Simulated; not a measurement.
**What 3 layers does to SnS**

Take SnS in the GeS type structure (space group Pnma, No. 62; a = 10.9125 Å, b = 3.9536 Å, c = 4.1105 Å) as the base.

Now apply this change: a free-standing slab of 3 layers (12 atoms, 4 a layer) is cut normal to the stacking axis, with 15 Å of vacuum and the in-plane cell relaxed.

Method: plane-wave PAW DFT at the PBEsol-D3(BJ) level (unnamed code 420 eV), spin-orbit coupling left out, earlier PAW set. Settings: 8×8×1 k-points, 0.05 eV Fermi–Dirac smearing, for the changed cell.

```tsv
quantity	base	changed	shift
layer's space group (with vacuum)	–	Pmn2_1 (No. 31)	–
band gap	0.30 eV	0.64 eV	+0.34 eV
gap character	–	indirect, Γ–Z (83 % along) → Γ	–
smallest direct gap	0.78 eV	0.85 eV	+0.07 eV
electron mass (in-plane principal values)	–	0.90, 2.2 mₑ (at Γ)	–
excess energy per area of both faces (slab less bulk energy over the cell's area: twice a surface energy)	–	0.96 J/m²	–
thickness between the outermost nuclei	–	13.77 Å	–
in-plane lattice parameter a	3.954 Å	3.975 Å	+0.021 Å
```

The excess energy carries the mismatch between the slab's and the bulk's meshes. Effective masses come from finite differences of ±0.01 Å⁻¹. Whether these cells are dynamically stable was not tested. The zero or small gap of SnS can change with the level of theory. Labels are those of the standard path for the cell's own space group.
